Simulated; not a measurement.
**Amorphous Si, 512 atoms, melt quenched at 10 K/ps, density 0.99 of the crystal's**

Prepared with LAMMPS with modified Tersoff potential of Kumagai et al. (Si.tersoff.mod): melt at 3000 K, cooled from 1900 to 500 K at 10 K/ps at fixed volume, minimised. Geometry as solved with PBE, support functions at accuracy medium on the grid of 420 eV (unnamed code).

The relaxation was stopped after a set number of steps, with force components up to 0.828 eV/Å left.

```xyz
512
Lattice="21.95 0.00 0.00 0.00 21.95 0.00 0.00 0.00 21.95" Properties=species:S:1:pos:R:3 pbc="T T T"
Si     4.64    14.02    10.55
Si     8.57    12.04     9.47
Si     4.54     2.67    19.91
Si     3.83    14.15    19.07
Si    16.24     0.79     6.00
Si     5.27     3.36     6.14
Si     9.67    20.10    -0.14
Si    19.37    16.62     0.77
Si    14.20    19.42    21.25
Si     8.94    12.42     7.15
Si    19.68     4.77     3.35
Si    15.61    15.47     7.11
Si     1.81     7.57    19.05
Si    21.29    11.55    11.31
Si    20.66    16.91     4.37
Si    11.64     6.62    16.39
Si     7.38    18.79    19.16
Si     5.11     2.18     2.59
Si    11.18     7.13     8.72
Si     1.57     2.86     3.45
Si     3.22    11.60     4.52
Si     2.91    13.78    14.58
Si     1.46    19.18    13.70
Si     7.41    20.55    13.85
Si    15.96    15.79    13.56
Si     2.26     8.01     3.96
Si     9.11     4.89    21.28
Si     3.05    17.42    13.80
Si    -0.41    16.27     8.24
Si    21.85    17.70     6.31
Si    15.49     2.73    20.05
Si    11.15     3.58    20.98
Si    21.32     5.19    22.00
Si    21.52     9.67    16.64
Si    14.21     3.13     4.07
Si    15.92     6.92    19.65
Si     4.68     5.35     2.46
Si     1.54    11.09    17.02
Si     6.52     1.68    13.01
Si     7.41     2.67     2.38
Si    20.52    21.32    11.08
Si    13.87    19.50    18.92
Si     6.83    10.54     9.29
Si    16.62    13.27     3.90
Si     3.11     3.68     1.75
Si    12.93     9.38    18.42
Si    19.87    21.06    22.01
Si     7.63    16.16     7.87
Si     6.75    21.66     9.61
Si    17.17     0.57    14.06
Si    11.62     4.60    17.55
Si     4.32    21.08    19.62
Si    12.99    18.10     4.30
Si    18.32    11.86     8.50
Si    19.62    14.90     8.12
Si    20.59    16.33    16.57
Si     0.40     0.60    19.41
Si     2.54    19.66    20.45
Si     1.67     4.00    17.71
Si     1.65     3.99    10.87
Si    15.35    14.46    15.44
Si     4.07    11.97    13.74
Si     8.72    12.80    18.47
Si     3.68    12.20    20.34
Si     1.05    14.70     9.39
Si     0.24    21.65     0.89
Si    19.46    17.33    20.39
Si     8.75    13.93    10.88
Si    10.90     8.42    17.74
Si     3.91    14.96     3.33
Si    17.15    17.21     1.42
Si    21.12    18.67    13.67
Si    17.44    18.46    15.87
Si    10.48     7.88     4.09
Si    12.73     2.20     7.40
Si     3.74     9.70    14.20
Si    21.25     9.13    21.56
Si     6.21     6.55     9.87
Si    21.78     7.62    17.81
Si    14.18    19.74     5.43
Si    13.98     1.40     5.59
Si    21.82    10.28     7.81
Si    17.27     8.10     7.82
Si    13.12    18.53    11.95
Si     1.61     9.08    21.04
Si    19.75     1.55     6.14
Si    17.26    19.44    12.34
Si    21.31    21.46     3.08
Si    10.79    14.00     7.37
Si    20.30     8.02    19.69
Si    14.01     8.20    20.17
Si     2.00     4.20    13.35
Si     4.42    15.69    20.77
Si    16.93    15.43    16.97
Si    13.64     7.19    15.27
Si     8.16     0.86    14.61
Si     7.74     1.82     9.49
Si    12.07     8.83     2.27
Si     3.95    20.52     1.53
Si     8.05     4.27     4.07
Si     3.89     1.07    18.30
Si     3.84    12.69     2.51
Si    11.57    20.02    19.24
Si     9.05    11.22    14.81
Si    17.49     5.65    10.81
Si    17.14    17.82    10.68
Si    21.59    11.92     6.13
Si    15.44     0.02    15.76
Si     6.65    14.72    11.73
Si     5.02     6.59    20.89
Si     4.61    13.36     8.30
Si    14.04    11.89    20.61
Si    16.64     9.48    13.62
Si    17.95     8.48     0.60
Si    10.47     0.68    14.18
Si    17.57     9.41     4.08
Si     2.09     9.03    12.66
Si     6.13    21.87    21.02
Si     2.09     5.24    19.68
Si    11.61     2.75    14.30
Si     5.85     5.09     4.58
Si    19.69     5.88    20.39
Si    15.62     3.12     0.40
Si     2.63    12.84     0.43
Si    13.94    15.44    19.07
Si    15.60    12.28    18.78
Si    19.19     1.54    21.79
Si     1.65    10.84    11.19
Si     5.71    11.54    16.61
Si     7.57    14.70    17.68
Si    17.68    11.54    12.87
Si     2.36    17.11    17.66
Si     6.26     5.47     0.66
Si    10.36    19.18     8.89
Si     8.07     5.16     8.07
Si    21.00    18.54    16.03
Si    21.13     1.24    14.61
Si     2.95    18.32     8.13
Si    12.14     1.17    17.83
Si    13.41     2.45    12.77
Si    21.85     0.81    12.36
Si     7.01     7.63    13.59
Si     8.75     9.49     4.50
Si    17.93    16.20     7.22
Si     6.76    15.88    21.42
Si    14.25    13.71    17.46
Si    21.71     2.90     6.59
Si    20.50     9.31    14.47
Si     8.21     8.85     8.40
Si     0.04    14.37    19.60
Si     8.74     9.04    20.87
Si     5.42    13.77    17.38
Si    16.21    12.44    14.61
Si     9.25    10.14     6.68
Si    10.68    17.43    16.71
Si    17.89     6.24    14.78
Si    11.54     5.03     2.57
Si    12.67    11.70     5.54
Si    17.19    21.59    19.45
Si    13.89     2.52     1.81
Si     5.50    11.34     1.43
Si    19.81     4.91    18.21
Si     3.67     8.25    17.76
Si    17.30     7.57     5.46
Si    14.41    11.35    13.65
Si    20.72     3.58    15.02
Si    16.88     0.33     9.75
Si    15.04     8.46    12.17
Si     0.30     6.12     8.23
Si    10.66     0.90     1.79
Si    11.33     0.45     8.15
Si    19.90     1.22     3.83
Si    18.47     3.98    14.60
Si    21.07     2.88     0.44
Si     1.73     5.25     0.04
Si     0.41     6.50     3.90
Si    17.79     3.34    10.77
Si     5.56     7.21     5.66
Si    19.30     8.42     9.11
Si     5.22     6.24    14.36
Si     5.72    17.03     1.39
Si     2.22    15.39    12.99
Si     7.03    13.01     5.79
Si    13.67     6.25     6.01
Si    12.68    13.63     4.24
Si    11.07    15.06     5.24
Si     1.79    14.83    18.10
Si    22.14    12.31     1.13
Si     5.28     4.58    10.83
Si    16.68    17.28     3.73
Si     3.00     0.14     8.30
Si     8.64     5.69    19.08
Si     3.59     9.27     8.02
Si     8.23    17.65     6.11
Si    17.56     6.49    21.34
Si    11.60    17.27     5.96
Si    15.70     6.21    12.20
Si    19.16    20.02    16.31
Si    20.54    11.41    21.58
Si     1.31     6.22    15.02
Si    18.63    16.24    11.71
Si    19.15    20.73    18.52
Si     2.18     0.35    12.11
Si     0.16    14.46     0.01
Si    14.95    13.42     8.17
Si    21.62     4.39    12.98
Si    15.57     6.17     4.61
Si     8.97     2.89     5.80
Si    10.62    19.71    17.13
Si     3.59    17.67    19.64
Si     6.00    18.28     5.90
Si     2.01    15.09     4.83
Si    11.64    21.51    15.99
Si     2.15    18.83     4.13
Si    14.25     9.96     2.22
Si     8.94    17.18    15.06
Si    10.99    10.83     1.46
Si     3.77    11.99    11.46
Si    10.50    21.70    11.94
Si    10.15    10.91    21.17
Si    13.77    18.69    14.22
Si    10.07    19.01     6.59
Si    19.18     7.23    11.26
Si    20.02    11.36    13.32
Si     4.36    20.72    15.31
Si    20.22    15.69    18.82
Si    20.21     0.85    18.56
Si    17.92    19.80     7.06
Si     4.94    16.26     5.24
Si    11.60     9.91     6.64
Si    14.00     0.11    12.57
Si     0.14    19.88    10.10
Si    19.50    20.20    12.89
Si    16.57    19.30     5.03
Si    19.92     9.35     3.72
Si     5.18    20.39    13.10
Si    10.56     1.66    19.58
Si    21.30     6.51    11.99
Si    15.97    15.41    20.36
Si    11.05    22.04    21.54
Si     0.95    20.85     4.68
Si    18.79    13.86     4.61
Si    20.80    17.90     9.75
Si     8.34    20.18    17.47
Si    14.99     4.81    19.08
Si     8.15     7.50    15.71
Si     1.25    15.98     1.46
Si    21.79    20.12     6.64
Si     4.96     2.31    14.67
Si     0.59    20.15    19.25
Si    13.91     8.74     6.20
Si    -0.08    15.18    12.89
Si    16.36    17.57    17.74
Si     1.97    19.84    11.56
Si    17.22    13.46    20.01
Si    20.10     8.40     1.55
Si     6.13    20.07     4.45
Si    12.33    15.12    12.67
Si    18.90     2.71    18.05
Si     8.39     6.45     1.11
Si     6.57    11.73    14.39
Si    15.23    13.26    10.51
Si     7.39    19.87    21.25
Si    16.46     5.21     1.03
Si    21.63     2.81    11.24
Si    19.16    14.41    10.38
Si     9.37    18.76     2.38
Si    16.17     4.95    17.03
Si     9.48     5.91     3.11
Si     6.88    17.90     9.38
Si     6.93     7.08     7.60
Si     3.22     2.14    21.85
Si    11.51    11.55    11.87
Si     1.26     0.83    15.60
Si     4.79    14.84    15.44
Si     4.75     0.61     0.86
Si    18.21    15.10    13.69
Si     6.51    16.07     3.41
Si    18.24    12.54    21.94
Si     9.01     4.63    11.74
Si     8.58    17.11     3.87
Si     4.84    18.16    12.31
Si     7.46    12.46     2.00
Si     8.18     3.68    15.54
Si     1.53    20.23     8.24
Si    15.22     3.51    13.82
Si    21.34    11.19     3.94
Si    10.02     1.32    10.00
Si    16.40    21.69     1.61
Si     5.91     9.69    13.27
Si    17.56    22.70     3.81
Si     8.90    10.61     2.43
Si     5.30    10.17    11.03
Si    16.29    21.57    12.03
Si    16.45    11.24     5.04
Si    18.17     6.23    17.12
Si     9.81     4.35    13.95
Si     9.70     8.25    10.30
Si     8.25    19.81     9.83
Si    18.50    16.45    15.54
Si    14.06     9.39     9.99
Si     2.39     0.96     4.80
Si     7.15     3.22    11.34
Si    16.27     9.35    16.07
Si     2.97     7.30     0.08
Si     5.89    14.78     6.87
Si     6.80     9.67    19.71
Si    14.35    10.40     4.57
Si    16.24     8.66     2.21
Si     0.94     4.48     5.07
Si    15.34     9.45     8.02
Si    19.29    21.71    14.67
Si    10.53    21.35     6.12
Si     8.40     2.02    18.60
Si     6.92     6.31    17.53
Si    21.11     8.05     7.52
Si     7.59    20.33     2.59
Si    18.56     4.82     7.20
Si     7.58     0.47    16.92
Si    19.27     0.40     9.37
Si    18.59     8.09    13.49
Si    16.41    18.76    21.74
Si    18.47    16.17     4.91
Si     1.00    18.23     2.04
Si     2.91     7.27    11.36
Si     8.05    14.05     0.33
Si     9.81    15.38     1.16
Si    13.02    14.95    14.95
Si     8.06     6.86    11.42
Si    17.46    20.80    21.62
Si    13.60    16.06     1.25
Si    12.23     6.87    20.94
Si    14.15     3.37     8.90
Si    16.41    13.22     1.51
Si    17.62     3.97     2.68
Si    19.85     2.72     9.77
Si     1.92    10.66     1.05
Si    15.79    15.40     0.71
Si    18.44    18.08     8.67
Si    10.32    10.58    10.13
Si     1.78    10.98    19.47
Si    21.38    13.85    11.00
Si     3.22    17.95    10.53
Si    10.08     6.59    14.67
Si     1.89    10.71     8.84
Si    18.61     9.58    19.16
Si    17.54    20.43     3.24
Si     3.88     7.60     2.24
Si     8.51     0.61     2.78
Si     9.17    17.70    12.72
Si     3.92     5.51    12.57
Si    12.28    21.36     2.68
Si    12.78     2.94    16.41
Si    16.72    11.49    16.76
Si     1.85    19.94     0.69
Si     2.68     1.91    14.00
Si    10.02    13.37    14.87
Si     7.59    10.79    17.83
Si    10.85    16.99     9.54
Si    18.46    14.24    18.26
Si     5.46     0.14    11.53
Si     9.45    15.21     9.00
Si     8.69     0.63     5.17
Si     8.25    12.40    20.71
Si     7.29     3.07     7.47
Si    17.73     1.89    19.90
Si    11.30    17.05    11.83
Si    11.57     7.54     6.27
Si    15.31    21.27    18.11
Si    15.52     5.74    14.82
Si    12.66    18.09     0.45
Si     4.48     8.24     9.97
Si     3.56     1.07    10.40
Si    12.68    21.53     4.96
Si    20.76     7.65     5.22
Si     5.16    11.06     7.74
Si    12.76    12.63     7.72
Si    12.00    11.22    19.64
Si    21.41    14.57    15.19
Si    12.66    10.97    15.14
Si     7.53    13.94     3.74
Si    13.61    21.00    14.70
Si    14.55     5.60     8.14
Si     9.32     4.00    17.59
Si    14.54    15.19    11.72
Si     6.41    -0.01     5.78
Si     3.49     6.74    15.96
Si    17.54    12.68    10.68
Si    10.40     4.95     8.35
Si    14.04     0.93    19.29
Si    17.45     1.95     1.45
Si    19.55    13.28    14.66
Si     5.92    11.43    21.00
Si    14.38    12.08     1.05
Si    11.13     3.71     6.44
Si     1.58    10.23     3.42
Si    21.58    12.05    19.61
Si    14.41    16.46     3.49
Si    12.37    20.47     8.98
Si     3.34     3.70     7.48
Si     5.28    18.83    16.30
Si    14.85    14.60     4.84
Si     4.81     1.43     4.79
Si    19.63    20.07     2.23
Si    17.30     2.74    13.03
Si    16.26    11.51     7.39
Si     7.94    16.44    19.33
Si    16.42     2.52     9.01
Si    17.52    10.32    21.19
Si     6.91    17.08    11.66
Si    16.89     5.93     8.53
Si    20.17    11.00    18.01
Si    16.06    18.18    13.99
Si    12.58    20.74    11.28
Si     4.37     4.91    19.40
Si    10.72     8.06    12.85
Si     3.95     4.73    17.12
Si    14.26    19.57     7.77
Si    10.88    10.24    13.72
Si    15.04     2.30    15.84
Si    21.78     5.13    16.71
Si    12.86    17.14    15.83
Si    19.76    21.36     7.21
Si     3.27     7.66     6.16
Si    20.63    13.36     3.04
Si     9.56    15.05     3.49
Si    10.33    16.60    19.12
Si    12.24    10.54     8.80
Si    20.62    18.00     2.28
Si    13.95     9.35    16.30
Si    12.73     6.72     1.37
Si    13.86    11.47    11.41
Si    12.49     4.62     4.70
Si    19.56    13.04     6.74
Si     5.29    21.34     7.81
Si    11.08    13.00    18.41
Si    17.13    17.44    19.94
Si     3.95    16.98    15.89
Si    17.17     8.14    17.96
Si    12.31    12.84     1.89
Si     0.27     7.93    13.62
Si    14.03    17.45    17.84
Si     1.80    12.99     5.92
Si     3.91    20.32     3.81
Si     9.08     9.54    16.54
Si    17.55     2.71     6.70
Si    10.63     3.62    10.29
Si    11.87    14.63     0.39
Si    14.11     0.24     1.49
Si     2.03    20.55    15.52
Si    20.13    10.62     9.39
Si    13.51     5.83    11.56
Si    20.85     6.28     2.06
Si    10.88    18.23    20.80
Si    12.38    16.27     7.94
Si    11.77    14.81    19.86
Si    16.14    21.06     7.84
Si     7.43     3.47     0.16
Si    18.84    12.48    16.78
Si     0.12    15.18     3.46
Si     6.58    14.13    14.04
Si    20.76    17.07    12.02
Si     5.25     0.70    16.39
Si     5.99    19.34     1.11
Si    12.09    13.11    16.23
Si     2.29    13.01     8.20
Si     8.92    17.48     0.38
Si     3.68    10.23    16.47
Si     5.68     7.79    18.94
Si    10.13     7.44    19.77
Si    15.11     9.93    21.30
Si    19.84    14.26     0.88
Si     3.59    15.88     1.12
Si    17.24     2.97    16.40
Si     7.95     8.78     1.15
Si     5.82     4.33    15.65
Si    12.89     3.70    10.88
Si     7.50    18.97    15.60
Si    20.64     4.30     8.16
Si     2.15     5.61     6.81
Si     5.76     9.09     2.18
Si    14.81    17.26    10.61
Si     1.95     1.86     6.97
Si    21.14     2.93     2.84
Si     5.15    19.11    18.61
Si     1.05     6.20    10.42
Si     3.63     3.33     9.78
Si    10.54    13.57    12.51
Si    13.41    21.68    21.28
Si     5.49    11.16     5.43
Si    19.08     6.03     5.27
Si    20.39    19.57    20.14
Si     9.63    21.33    19.62
Si     6.78     2.06    20.34
Si     8.34    14.94    15.41
Si    12.64     4.91    19.65
Si    12.98     7.57    13.06
Si    15.05     6.61     2.27
Si     1.28    13.42    16.25
Si     0.91     1.54    21.58
Si     5.19    18.97     7.97
Si     2.24    17.24     5.95
Si     2.81    15.58    10.75
Si     8.88    19.98    12.10
Si    13.38     7.09     9.58
Si    14.44    17.23     8.28
Si    11.65     3.03     1.30
Si     1.05    19.12    17.15
Si    11.76    19.07     2.46
Si    16.35     3.89     4.68
Si     6.40     9.13     4.47
Si     1.68     1.65    17.76
```
